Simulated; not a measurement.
The starting structures come from a database of crystals and need not be the phases stable at ambient conditions.

Data:

```xyz
5
Lattice="4.0117 0.0000 0.0000 0.0000 4.0117 0.0000 0.0000 0.0000 4.5086" Properties=species:S:1:pos:R:3 pbc="T T T"
K      2.0059     2.0059     2.2543
Cr     0.0000     0.0000     0.0000
F      0.0000     0.0000     2.2543
F      0.0000     2.0059     0.0000
F      2.0059     0.0000     0.0000
```

Space group of this cell: P4/mmm. The cell is strained (lattice scaled by 0.98); by PBEsol+U its mean pressure is 0.7 GPa.

Signs of the converged moments (0: under 0.4 μB), in the order of the atoms: 0 − 0 0 0.

Imposed collinear ferromagnetic reference state. Couplings at constrained moments on a 6×6×6 mesh, U_eff Cr 3.70 eV. Fermi-Dirac width 0.05 eV. Tables hold the largest couplings alone.

The couplings belong to E = −Σ(i≠j) J_ij e_i·e_j (unit vectors, each pair twice).

Problem. Give the site moments and the largest exchange couplings that the program with PBEsol+U yields.

Solution. Moments (μB, in spheres of 0.41 times each site's shortest bond): Cr2 -3.12.

```csv
site,partner,distance (Å),neighbours,J (meV)
Cr2,Cr2,4.01,4,-0.08
Cr2,Cr2,4.51,2,-1.71
Cr2,Cr2,8.02,4,0.05
```
